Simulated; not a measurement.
End structure of the 1x1 (001) (indexed on the two-atom tetragonal cell) surface of TiAl (cut with top plane Ti):

```xyz
5
Lattice="2.8255 0.0000 0.0000 0.0000 2.8255 0.0000 0.0000 0.0000 27.5000" Properties=species:S:1:pos:R:3 pbc="T T T"
Ti     1.4127     1.4127     9.7751
Al     0.0000     0.0000    11.7128
Ti     1.4127     1.4127    13.7500
Al     0.0000     0.0000    15.7872
Ti     1.4127     1.4127    17.7249
```

Slab: 5 atoms, 7.9 Å thick at the start (thin: gaps and levels are the slab's own); k 10x10x1, smearing 0.1 eV, dipole-corrected; 2 atoms held, the rest relaxed; symmetry of the start imposed; no spin, no spin-orbit, no U.

### Question
What work function of the top face does the program with PBE give?

### Answer
4.39 eV
